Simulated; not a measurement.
An input (PBEsol, no spin-orbit coupling):

Input:
```yaml
crystal:
  lattice:
    - [4.2201603208, 0, 0]
    - [-2.1100801604, 3.6547660459, 0]
    - [0, 0, 6.7834270496]
  atoms:
    - { symbol: Mg, position: [0.3333333333, 0.6666666667, 0.9974984015] }
    - { symbol: Mg, position: [0.6666666667, 0.3333333333, 0.4974984015] }
    - { symbol: Se, position: [0.3333333333, 0.6666666667, 0.3773015985] }
    - { symbol: Se, position: [0.6666666667, 0.3333333333, 0.8773015985] }
basis: { ecutwfc: 420, ecutrho_ratio: 4, xc_grid: 2, fft_grid_basis: typed }
kpoints: { mp_grid: { grid: [9, 9, 5] } }
hamiltonian:
  xc: pbesol
  dispersion: none
  pseudopotentials: { kind: paw }
scf: { occupations: { method: fermi_dirac, width: 0.05 }, convergence: { dr2_threshold: 0.0000000004 } }
output: { forces: true, stress: true }
checkpoint: { write: state.ck, write_every: 1000 }
```

Question: Which symmetry and how many k-points will the program report, and about how many plane waves at Γ?

Answer: Space group P63mc (ITA 186) with 12 operations, k-points 36 of 405, and 2033 plane waves at Γ.

No phonon test of stability was made. The cell was made from MgTe by this change: Te → Se; the result is a model cell, its experimental status unchecked. This is not the structure that MgSe has at room temperature and ambient pressure.
